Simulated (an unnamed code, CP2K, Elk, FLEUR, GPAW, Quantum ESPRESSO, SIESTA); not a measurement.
## Code comparison for GeTe (R3m, 2 atoms in the cell)

Self-consistent single point.

```
GeTe
1.0
    2.05428     1.18604     3.60839
   -2.05428     1.18604     3.60839
    0.00000    -2.37208     3.60839
Ge Te
1 1
Direct
  0.99223   0.99223   0.99223
  0.52878   0.52878   0.52878
```

Shared settings, as the unnamed code writes them: kpoints.mp_grid.grid = 10 10 10; scf.occupations.method = fixed. Potentials and cutoffs stand in the table.

```
code                                                                                                                                 model  pressure (GPa)  largest force (eV/Å)  gap on the mesh (eV)           cutoff
----------------  ------------------------------------------------------------------------------------------------------------------------  --------------  --------------------  --------------------  ---------------
SIESTA            LDA PW92, numerical atomic orbitals TZP, PseudoDojo LDA standard norm-conserving potentials (rewritten from UPF to PSML)            1.15                 0.727                 0.480      grid 350 Ry
GPAW                                                                         LDA (Perdew-Wang 92), GPAW PAW datasets LDA (gpaw-data 1.0.1)           -0.28                 0.337                 0.482           550 eV
Elk                                                           LDA (PW92), all-electron FP-LAPW, Elk's shipped species files, LAPW+lo basis               –                     –                 0.475         rgkmax 8
CP2K                                                  LDA (Pade form), GPW, DZVP-MOLOPT-SR-GTH basis, GTH-PADE potentials (GTH_POTENTIALS)            0.63                 0.309                 0.471      grid 400 Ry
Quantum ESPRESSO                                                                            LDA (PZ), PSlibrary PAW (LDA) pseudopotentials            0.04                 0.355                 0.475            40 Ry
unnamed                                                                                                LDA (PW92), PAW files made with PBE           -0.02                 0.319                 0.474          default
FLEUR                                                         LDA (Perdew-Zunger), all-electron FLAPW (FLEUR), scalar-relativistic valence               –                     –                 0.469  Kmax 4.1 1/bohr
```

A dash marks a value that a program does not give, or that is left out as unsure.

Gaps are read on the mesh.

On the unnamed code's run: spin-orbit coupling is off.

The spread over the programs that give each value: pressure within 1.43 GPa; largest force within 0.418 eV/Å; gap on the mesh within 0.013 eV.

SIESTA and CP2K use small atom-centred bases, whose incompleteness enters pressures, forces and empty levels differently from a plane-wave cutoff. Elk and FLEUR treat all electrons, but the usual bases taken here (sphere radii, linearisation, local orbitals, empty states) were not tested for convergence, so the values are no reference for the others. The unnamed code's pressure is given at a fixed set of plane waves, as the other plane-wave codes print theirs; with its correction for the finite basis it is 0.02 GPa. The same LDA comes in different parametrisations, which differ slightly. In the pressure, SIESTA (by 1.17) lies more than 1 GPa from the median of the plane-wave programs. In the force vectors, SIESTA (by 0.403) lies more than 0.08 eV/Å from the median of the plane-wave programs.

The starting cell comes from a database of computed structures (which also holds hypothetical and non-ambient phases and stackings), without a prior relaxation at this level. Its lattice was rescaled by a random factor within 2.5 % of one.

Keys are those of the unnamed code.
